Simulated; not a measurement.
Consider a (110) superlattice of 10 layers of ZnO and 8 of NbN (both in the rock salt type), in-plane lattice that of NbN; the cell holds Zn10O10Nb8N8 (ZnO and NbN held in this type, which need not be the stable form); the substrate's cell, relaxed on its own mesh, departs from cubic by 0.2 %.

All values below come from PBE (plane waves to 420 eV, PAW). No spin–orbit coupling; the runs are not spin-polarised. Its k-point mesh 12×8×2, Fermi–Dirac width 0.05 eV.

Q: Predict its period.

A: 
| Property | Result |
|---|---|
| period | 27.89 Å |
| in-plane lattice vector | 3.128 Å |
| strain of bulk ZnO held on this lattice, in plane and along the normal | +2.18 and +2.00 %, then -1.73 % |
| band offsets | not given, since the middle of a layer isn't like its bulk (the averaged potential bends, or planes rumple or pair) |
